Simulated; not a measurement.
Start from ZrB2 (space group P6/mmm, No. 191; a = 3.171 Å, c = 3.542 Å; relaxed with 0.1 eV smearing). Axes: x lies along a and z along c of the hexagonal cell.

Calculations: PBE/PAW, no spin-orbit coupling.

Before the change:

- Shortest interatomic distance: 1.831 Å

It is then changed as follows: compressive biaxial strain of 3.79 % in the plane normal to [001], as in epitaxy on a mismatched substrate; the out-of-plane cell vector and the atoms relax.

### Question
How does this affect the in-plane stress?

### Answer
The mean in-plane stress (compression positive) comes out as +23.7 GPa.

### Question
Estimate the effect on the out-of-plane strain.

### Answer
The out-of-plane strain amounts to +2.24 %.

Whether these cells are dynamically stable was not tested. The final runs are not spin-polarised.
